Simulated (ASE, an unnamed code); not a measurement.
A thermal frame of KZnF3 (cubic perovskite), cell K8Zn8F24, with the crystal as the starting point [in the CHGNet run: it stayed crystalline; mean temperature 585 K (target 570 K); density 3.67 g/cm³, volume +10 % from the start crystal's], from MD with the machine-learned potential CHGNet 0.3.0 in ASE at 570 K. Calculation: PBE (plane waves, PAW; the unnamed code).

| Property | Value |
|---|---|
| plane-wave cutoff | 420 eV |
| k-points | Γ only |
| Fermi-Dirac width | 0.049 eV |
| spin | not polarised; no spin-orbit coupling |

A check of the k-sampling: on the last frame of the same run a denser mesh moved the PBE forces by 0.007 eV/Å rms, the static pressure by 0.01 GPa and the free energy by 1 meV/atom.

```xyz
40
Lattice="8.3589 0.0000 0.0000 0.0000 8.3589 0.0000 0.0000 0.0000 8.3589" Properties=species:S:1:pos:R:3:forces:R:3 pbc="T T T"
K     0.2959   -0.7556   -0.2059   0.328   0.443   0.217
Zn    2.2716    1.4235    2.0634   1.152  -0.414  -0.664
F     2.5293   -0.7198    2.1374  -0.014   0.485  -0.338
F     0.3507    1.6399    2.0153  -1.117  -0.523  -0.048
F     2.4836    1.3576   -0.0013  -0.044  -0.151  -1.077
K     0.3516   -0.4036    4.1027   0.447  -0.170  -0.275
Zn    2.6096    1.6510    6.3065  -0.811  -0.385  -0.475
F     2.5632   -0.6172    6.0327   0.499   0.422   0.233
F     0.5388    1.4475    6.0232  -0.431   0.205   0.173
F     2.6621    1.3893    3.9740  -0.031   0.546   0.842
K     0.3283    3.7656   -0.3736  -0.189  -0.153   0.832
Zn    2.4896    5.3959    1.8538   0.282   1.260   0.635
F     2.0774    3.4736    1.6534   0.309   0.099   0.183
F     0.4191    5.8592    1.9594   0.001  -0.239  -0.306
F     2.8153    5.6346   -0.0587  -0.682   0.363  -1.656
K     0.5509    3.8048    3.8201  -0.339  -0.137   0.249
Zn    2.6908    5.7042    6.1760  -0.747   0.285  -0.349
F     2.1174    3.6495    6.3842   1.146   0.141  -0.621
F     0.6713    5.9460    5.9510  -0.738  -0.250   0.550
F     2.5300    5.4261    3.8542   0.455  -0.179   0.918
K     4.3879   -0.5237   -0.4906   0.350   0.076   0.937
Zn    6.5544    1.6072    1.8674   0.143   0.440  -0.042
F     6.6557   -0.5868    1.9188  -0.235   0.772  -0.256
F     4.4951    1.7541    1.7399   0.662  -0.267   0.305
F     6.6571    1.8107   -0.2202   0.132  -0.213  -0.070
K     4.8648   -0.1760    3.9689  -0.904  -0.756  -0.134
Zn    6.7936    1.8287    6.0618   0.131  -1.014   0.031
F     6.5920   -0.4689    6.2175   0.214   0.795   0.144
F     4.5961    2.1527    6.0818  -0.164  -0.887  -0.051
F     6.6186    1.4490    3.9315   0.331   0.567   0.822
K     4.5337    3.6416   -0.2624   0.201   0.089   0.692
Zn    6.7311    5.7925    1.8715  -0.427  -0.704   1.041
F     6.7473    3.7099    2.2664  -0.050   0.002  -0.239
F     4.5375    5.3234    1.6649   0.705   0.297   0.897
F     6.7319    5.6757   -0.0396   0.238   0.032  -1.513
K     4.6430    3.8812    4.2114   0.203  -0.033  -0.800
Zn    6.7867    5.9124    6.0762   0.588  -0.287   0.004
F     6.8757    3.7695    6.1228  -0.014   0.509  -0.390
F     4.8155    5.9027    6.1571  -1.147  -0.635  -0.226
F     6.8947    6.0715    4.0993  -0.431  -0.433  -0.175
```

The free energy on this k-sampling (on the code's own zero, not an all-electron total energy) comes out as -58286.9 eV. The static pressure (no kinetic part) is -0.54 GPa and the rms force component is 0.555 eV/Å. The largest force comes out as 1.83 eV/Å on atom 15. The Kohn-Sham gap at the supercell's Γ point is 2.95 eV.

Static stress tensor (GPa, compression positive):
```
-0.61   0.49   0.03
 0.49  -0.59   0.21
 0.03   0.21  -0.42
```
